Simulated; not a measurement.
**Cu₂ZnSnSe₄ (I-4, No. 82; start mp-1078918; kesterite structure): properties by level of theory**

```
level (code)     lattice parameter a (Å)  c axis length (Å)
---------------  -----------------------  -----------------
LDA                       5.597         (withheld)
PBE                  (withheld)             11.520
PBEsol               (withheld)         (withheld)
PBE-D4                    5.683             11.359
```

Q: Complete the blanks.

A: 
- LDA, c axis length (Å): 11.191
- PBE, lattice parameter a (Å): 5.765
- PBEsol, lattice parameter a (Å): 5.659
- PBEsol, c axis length (Å): 11.314

Caveats: the relaxation could not lower the start's symmetry, so the cell can be a saddle point above a distorted one (LDA, PBE, PBEsol, PBE-D4). The program's density-functional and Hartree–Fock values are scalar-relativistic unless marked +SOC, with PAW data made under PBE.

Computed values are for the static lattice.

A start named mp-… is a Materials Project structure.
